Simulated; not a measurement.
Faces of fcc Pb in 1x1 cells, as slabs relaxed from ideal cuts; for each face the lowest of the symmetric, stoichiometric cuts and spin starts that were computed. The slabs keep the symmetry of their cuts; real faces may buckle, or reconstruct in larger cells. No spin-orbit coupling, no Hubbard U. The slabs are thin (five layers for (100) and (111), seven for (110)). In Pb films, quantum size effects make the work function and the surface energy oscillate with thickness, by amounts that can rival the differences between faces here, so the table doesn't settle the faces' order by work function, nor the order of faces with close γ.

Level of theory: PBE (plane waves to 420 eV, PAW).

| face | cell area (Å²) | outermost plane spacing of the ideal cut (Å) | γ unrelaxed (J/m²) | γ relaxed (J/m²) | work function, top face (eV) |
|---|---|---|---|---|---|
| (100) | 12.69 | 2.52 | 0.37 | 0.34 | 3.72 |
| (110) | 17.95 | 1.78 | 0.40 | 0.34 | 3.73 |
| (111) | 10.99 | 2.91 | 0.32 | 0.29 | 3.64 |
| (210) | 28.38 | 1.13 | 0.43 | 0.36 | 3.81 |
| (211) | 31.09 | 1.03 | 0.36 | 0.32 | 3.75 |
| (221) | 38.08 | 0.84 | 0.34 | 0.30 | 3.76 |
| (310) | 40.14 | 0.80 | 0.40 | 0.34 | 3.80 |
| (311) | 21.05 | 1.52 | 0.40 | 0.34 | 3.83 |
| (320) | 45.77 | 0.70 | 0.41 | 0.34 | 3.75 |
| (322) | 52.34 | 0.61 | 0.33 | 0.29 | 3.81 |
| (331) | 27.67 | 1.16 | 0.35 | 0.30 | 3.70 |
